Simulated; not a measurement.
# What S → Ru does to SnS

Take SnS in the rock salt structure (space group Fm-3m, No. 225; a = 5.744 Å) as the base.

Perturbation: full substitution S → Ru; the structure is relaxed again.

Calculations: PBEsol, scalar-relativistic without spin-orbit coupling. Γ-centred 15×15×15 mesh, Fermi–Dirac width 0.05 eV, for the changed cell.

```json
{
 "volume_per_atom": "18.55 Å³ (base 23.69 Å³)",
 "density": "9.84 g/cm³ (base 5.29 g/cm³)",
 "lattice_parameter_a": "529.4 pm (base 574.4 pm)",
 "space_group": "Fm-3m (No. 225) (base Fm-3m (No. 225))",
 "shortest_interatomic_distance": "264.7 pm (base 287.2 pm)",
 "band_gap": "zero, the bands overlap (base 0.30 eV, uncertain: the edges found for the base look like a band crossing or inverted bands)"
}
```

Cost of the whole job for the changed cell (relaxation, final SCF and bands): very roughly 40 core-seconds.

No phonon test of stability was made. As relaxed here, SnRu is a hypothetical phase, not in the database extracts checked. The final runs are not spin-polarised. The zero or small gap of SnS can change with the level of theory.
